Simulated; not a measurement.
Start of a relaxation of (GaN)3/(InN)1 wurtzite (10-10) superlattice on GaN:

```xyz
16
Lattice="3.2181 0.0000 0.0000 0.0000 5.2437 0.0000 0.0000 0.0000 11.6715" Properties=species:S:1:pos:R:3 pbc="T T T"
Ga     0.0000     0.0000     0.0000
N      0.0000     1.9716     0.0000
Ga     1.6091     2.6219     0.9290
N      1.6091     4.5935     0.9290
Ga     1.6091     0.0000     2.7870
N      1.6091     1.9716     2.7870
Ga     0.0000     2.6219     3.7159
N      0.0000     4.5935     3.7159
Ga     0.0000     0.0000     5.5739
N      0.0000     1.9716     5.5739
Ga     1.6091     2.6219     6.5029
N      1.6091     4.5935     6.5029
In     1.6091     0.0000     8.5354
N      1.6091     1.9716     8.5354
In     0.0000     2.6219     9.6389
N      0.0000     4.5935     9.6389
```

These are PBE (plane waves to 420 eV, PAW) values and carry that method's errors. Spin–orbit coupling is left out. Its k-point mesh 10×6×3, Fermi–Dirac width 0.01 eV.

Held fixed: cell quantities a, b, angles; free forces relaxed under 0.02 eV/Å.

Problem. What does it relax into, and how much energy is released?

Solution. The energy falls by 0.881 eV, and the end has space group Pmn2_1, which the start had and the run cannot lower.

```xyz
16
Lattice="3.2181 0.0000 0.0000 0.0000 5.2437 0.0000 0.0000 0.0000 11.7271" Properties=species:S:1:pos:R:3 pbc="T T T"
Ga     0.0000    -0.0119    -0.0046
N      0.0000     1.9473     0.0583
Ga     1.6091     2.6118     0.9643
N      1.6091     4.5785     0.9262
Ga     1.6091    -0.0165     2.7873
N      1.6091     1.9581     2.8185
Ga     0.0000     2.6054     3.7466
N      0.0000     4.5800     3.7154
Ga     0.0000    -0.0101     5.5695
N      0.0000     1.9567     5.6077
Ga     1.6091     2.6100     6.5385
N      1.6091     4.5692     6.4756
In     1.6091    -0.0374     8.5386
N      1.6091     2.1003     8.4119
In     0.0000     2.5845     9.7223
N      0.0000     4.7221     9.8490
```
